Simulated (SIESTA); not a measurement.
SIESTA run on SrP2Ru2 (I4/mmm, 5 atoms in the cell): self-consistent single point.

Computed with GGA PBEsol, numerical atomic orbitals TZP, PseudoDojo PBEsol standard norm-conserving potentials (rewritten from UPF to PSML) in SIESTA.

```yaml
crystal:
  lattice:
    - [-2.01529, 2.01529, 5.69227]
    - [2.01529, -2.01529, 5.69227]
    - [2.01529, 2.01529, -5.69227]
  atoms:
    - { symbol: Sr, position: [0.00000, 0.00000, 0.00000] }
    - { symbol: P, position: [0.65076, 0.65076, 0.00000] }
    - { symbol: P, position: [0.34924, 0.34924, 0.00000] }
    - { symbol: Ru, position: [0.25000, 0.75000, 0.50000] }
    - { symbol: Ru, position: [0.75000, 0.25000, 0.50000] }
```

Reference input (self-consistent single point, DFT, GGA PBEsol, numerical atomic orbitals TZP, PseudoDojo PBEsol standard norm-conserving potentials (rewritten from UPF to PSML)): XC.functional = GGA; XC.authors = PBEsol; potentials = PseudoDojo PBEsol standard; PAO.BasisSize = TZP; PAO.EnergyShift = 0.005 Ry; MeshCutoff = 350 Ry; kgrid.MonkhorstPack = 7 7 7; OccupationFunction = MP; OccupationMPOrder = 0; ElectronicTemperature = 0.1 eV; MaxSCFIterations = 150; SCF.Mixer.Method = Broyden; SCF.DM.Tolerance = 1.0E-05. This run's input differs from it in these lines:

```diff
@@ -32,5 +32,5 @@
 %block kgrid.MonkhorstPack
-    7   0   0  0.0
-    0   7   0  0.0
-    0   0   7  0.0
+    1   0   0  0.0
+    0   1   0  0.0
+    0   0   1  0.0
 %endblock kgrid.MonkhorstPack
```

Log, with long lists cut:

```
        iscf     Eharris(eV)        E_KS(eV)     FreeEng(eV)     dDmax    Ef(eV) dHmax(eV)
   scf:    1    -6747.730594    -6797.733070    -6797.733070  7.602745 -2.891431  7.299368
   scf:    2    -6800.696197    -6800.402112    -6800.402112  2.030771 -3.384279  1.181214
   scf:    3    -6800.711627    -6800.581243    -6800.581243  0.170521 -3.332171  0.717906
   scf:    4    -6800.728879    -6800.669540    -6800.669540  0.271594 -3.531196  0.243164
   scf:    5    -6800.674886    -6800.673828    -6800.673828  0.324992 -3.616314  0.150377
   [... 141 lines left out ...]
   scf:  147    -6800.675194    -6800.675194    -6800.675194  0.000046 -3.594519  0.000440
   scf:  148    -6800.675194    -6800.675194    -6800.675194  0.000047 -3.594519  0.000452
   scf:  149    -6800.675194    -6800.675194    -6800.675194  0.000049 -3.594519  0.000464
   scf:  150    -6800.675194    -6800.675194    -6800.675194  0.000050 -3.594519  0.000474
SCF_NOT_CONV: SCF did not converge in maximum number of steps (required).
SCF_NOT_CONV: SCF did not converge in maximum number of steps (required).
Geom step, scf iteration, dDmax, dHmax:    0   150      0.000050     0.000035
Geom step, scf iteration, dDmax, dHmax:    0   150      0.000050     0.000035

ABNORMAL_TERMINATION
ABNORMAL_TERMINATION
Stopping Program from Node:    0
Stopping Program from Node:    0
```

The run ended unconverged after 150 iterations: the energy had settled, but the density-matrix change (dDmax) stayed near 0.00005, above the tolerance of 1.0E-05. The energy is also that of a single k-point, far from the -6807.106 eV of the converged 7 × 7 × 7 run. 

The starting cell comes from a database of computed structures (which also holds hypothetical and non-ambient phases and stackings), without a prior relaxation at this level. Values carry the incompleteness of an atom-centred basis.

Cost on one core of a shared machine: roughly 6 min.
